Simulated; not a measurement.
A relaxation of cell and atoms of ZrNbCN (R3m, 4 atoms in the cell) with the program.

Method of the run: LDA (PW92), PAW files made with PBE (plane waves).

```yaml
crystal:
  lattice:
    - [1.60271, 0.92533, 5.26529]
    - [-1.60271, 0.92533, 5.26529]
    - [0.00000, -1.85065, 5.26529]
  atoms:
    - { symbol: Zr, position: [0.25235, 0.25235, 0.25235] }
    - { symbol: Nb, position: [0.74678, 0.74678, 0.74678] }
    - { symbol: C, position: [0.00328, 0.00328, 0.00328] }
    - { symbol: N, position: [0.49759, 0.49759, 0.49759] }
```

Reference input (self-consistent single point, DFT, LDA (PW92), plane waves, PAW files made with PBE): kpoints.mp_grid.grid = 11 11 11; hamiltonian.xc = lda; hamiltonian.pseudopotentials = {kind: paw} (the program's default PAW files); scf.occupations.method = fermi_dirac; scf.occupations.width = 0.1 eV. This run's input differs from it in these lines:

```diff
@@ -17,2 +17,4 @@
   occupations: { method: fermi_dirac, width: 0.1 }
+relax:
+  cell: {}
 output:
```

The program printed (abridged):

```
   [... SCF lines of the steps left out ...]
relax step   1: F+E_penalty+E_count = -9141.88842085 eV  Δ(F+E_penalty+E_count) = +0.000e0 eV  max|allowed force component| = 2.507e-1 eV/Å  Δτ_max = 0.0000 Å  P = -10.116 GPa  Ω = 46.852 Å³  (10 SCF iters, dr2 threshold 1.00e-7 eV, accepted)
relax step   2: F+E_penalty+E_count = -9141.92788944 eV  Δ(F+E_penalty+E_count) = -3.947e-2 eV  max|allowed force component| = 9.175e-2 eV/Å  Δτ_max = 0.0204 Å  P = +7.542 GPa  Ω = 44.063 Å³  energy of the carried Pulay correction = +4.225e-3 eV  (7 [...]
   [... lines left out ...]
relax step   8: F+E_penalty+E_count = -9141.94907600 eV  Δ(F+E_penalty+E_count) = -2.686e-5 eV  max|allowed force component| = 7.607e-5 eV/Å  Δτ_max = 0.0004 Å  P = -0.000 GPa  Ω = 45.119 Å³  energy of the carried Pulay correction = +2.074e-5 eV  (4 [...]
relax step   9: F+E_penalty+E_count = -9141.94905710 eV  Δ(F+E_penalty+E_count) = +1.890e-5 eV  max|allowed force component| = 2.461e-4 eV/Å  Δτ_max = 0.0000 Å  P = -0.000 GPa  Ω = 45.119 Å³  stress off target by 8.45e-4 GPa  SCF on the basis [...]
basis re-selected at this cell: Δ(F+E_penalty+E_count) = +1.890e-5 eV, ΔP = -0.000 GPa vs the last step
the relaxation is at rest under the 6 symmetry operations that the run kept from its start: a minimum is not shown …
Stability not checked: this state was not tested for a lower state beside it, because too few of the mixer's solves of this state at the end of the SCF gave a …
Free energy (F): -9141.949057 eV
Internal energy: -9141.906579 eV  (E = F + TS)
   [... lines left out ...]
Fermi energy:    18.320742 eV
  cell:  # Å, volume = 45.1187 Å³
   [... lines left out ...]
  atoms:
    - { symbol: Zr, position: [0.2514394852133004, 0.2514394852133004, 0.2514394852133004] }
    - { symbol: Nb, position: [0.7478744340870873, 0.7478744340870873, 0.7478744340870872] }
    - { symbol: C, position: [0.003322234461694869, 0.003322234461694869, 0.0033222344616948684] }
    - { symbol: N, position: [0.4973638462379175, 0.4973638462379175, 0.49736384623791746] }
```

The run converged. 

Summary of the result:
| Quantity | Result |
|---|---|
| Free energy E − TS (on the zero of these files) | -9141.9491 eV |
| Fermi level (on the code's own zero) | 18.32 eV |
| Pressure | 0.00 GPa |
| Final cell | a = b = c = 5.5020 Å, α = β = γ = 33.47° |
| Final volume per atom | 11.28 Å³ |
| Relaxation steps | 9 |

The starting cell comes from a database of computed structures (which also holds hypothetical and non-ambient phases and stackings), without a prior relaxation at this level. Its lattice was rescaled by a random factor within 2.5 % of one. Spin polarisation is off. The relaxation keeps the symmetry of its start, so its end need not be a minimum. The program's pressure includes its estimate of the finite-basis (Pulay) stress.

Cost on one core of a shared machine: roughly 70 s.

Keys are those of the program.
